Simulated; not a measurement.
**WSe2: response to strain**

Start from WSe2 (space group P6_3/mmc, No. 194; a = 3.230 Å, c = 12.411 Å; layered, stacked along the Cartesian z axis). Axes: x lies along a and z along c of the hexagonal cell.

Strains are applied to the cell and any free atomic positions relax.

Computed with an electronic-structure code, PBEsol-D3(BJ), PAW, cutoff 420 eV, spin-orbit coupling left out.

Candidates:
(a) uniaxial strain ε_xx = +1.80 %
(b) uniaxial strain ε_xx = +3.00 %
(c) uniaxial strain ε_xx = +0.60 %

Notes on the quantities. energy relative to the base: free energy F.

Question: Order them by energy relative to the base, highest first.

Answer: (b) uniaxial strain ε_xx = +3.00 % (+11 meV/atom), (a) uniaxial strain ε_xx = +1.80 % (+4.1 meV/atom), (c) uniaxial strain ε_xx = +0.60 % (+0.5 meV/atom)

Stability against distortions was not tested.
